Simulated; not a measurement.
**Ag2O: response to strain**

Take Ag2O (space group Pn-3m, No. 224; a = 4.8124 Å) as the base. Axes: x, y, z lie along the cube axes.

Strains are applied to the cell and any free atomic positions relax; under biaxial strain the out-of-plane vector relaxes too.

Computed with PBE (plane waves to 420 eV, PAW, no spin-orbit coupling).

Notes on the quantities. pressure: mean of the normal stresses, compression positive; energy relative to the base: free energy F.

| case | pressure | space group | energy relative to the base | shortest interatomic distance |
|---|---|---|---|---|
| base | 0.0 GPa | Pn-3m (No. 224) | 0 meV/atom | 2.084 Å |
| biaxial strain −0.79 %, plane normal [001], relaxed out of plane | 0.1 GPa | P4_2/nnm (No. 134) | +0.1 meV/atom | 2.083 Å |
| isotropic strain −1.20 % | 2.8 GPa | Pn-3m (No. 224) | +5.5 meV/atom | 2.059 Å |
| uniaxial strain ε_xx = −4.81 % | 3.8 GPa | P4_2/nnm (No. 134) | +10 meV/atom | 2.051 Å |

A case with no gap was solved on a k-mesh chosen for an insulator, which is coarse for it. Stability against distortions was not tested. No Hubbard U is applied, and correlation can decide whether such a compound is a metal. All final runs are without spin polarisation.

The program is a first-principles code.
